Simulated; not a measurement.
**ZnCu2SnS4, element substitutions**

Take ZnCu$_{2}$SnS$_{4}$ (space group I-4, No. 82; a = 5.4141 Å, c = 10.8216 Å) as the base.

Each row replaces one element on all its sites; cell and atoms are relaxed.

Computed with r2SCAN (plane waves to 500 eV, PAW, no SOC).

**Question.** Only one of these keeps a band gap. Which?
(A) Sn → Pd
(B) S → Cl
(C) Zn → Re

**Answer.** B, S → Cl. Computed: S → Cl: 0.61 eV; Sn → Pd: zero; Zn → Re: zero

No phonon test of stability was made. As relaxed here, ZnCu2SnCl4, ZnCu2PdS4 and Cu2ReSnS4 are hypothetical phases, not in the database extracts checked. No Hubbard U is applied. All final runs are without spin polarisation. An odd electron count without spin: Cu2ReSnS4. ZnCu2SnCl4 changed shape or symmetry markedly on relaxing and may have left the parent's structure type. ZnCu2PdS4 and Cu2ReSnS4 have a high density of states at the Fermi level and may be magnetic at this level.

The program is a quantum-chemistry and plane-wave code.
